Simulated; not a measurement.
InP with two functionals, In → Co

Base system: InP in the zinc blende structure (space group F-43m, No. 216; a = 5.960 Å).

(Cell as relaxed with PBE.)

Levels (PAW, earlier PAW set): PBE (420 eV, no spin-orbit coupling); r2SCAN (500 eV, scalar-relativistic without spin-orbit coupling).

Each level relaxes its own structure.

```
base                      PBE    r2SCAN
-------------------  --------  --------
volume per atom      26.46 Å³  25.77 Å³
lattice parameter a   5.960 Å   5.907 Å
band gap              0.44 eV   1.02 eV
```

It is then changed as follows: Co takes the place of In on all its sites, then cell and atoms are relaxed.

| quantity | PBE | r2SCAN |
|---|---|---|
| lattice parameter a | 4.970 Å | ? |
| band gap | zero | ? |

Question: Given the PBE results, estimate those of r2SCAN.

Answer: 
- lattice parameter a, r2SCAN: 4.932 Å
- band gap, r2SCAN: zero

PBE's lattice parameter a lies 0.038 Å above r2SCAN's (0.8 %); the two agree on the band gap. Neither level is exact; r2SCAN is the comparison here, not a measurement.

Whether these cells are dynamically stable was not tested. As relaxed here, CoP is a hypothetical phase, not in the database extracts checked. Starting moments died away, wholly or in part, for In → Co; another magnetic solution may exist. All final runs are without spin polarisation.
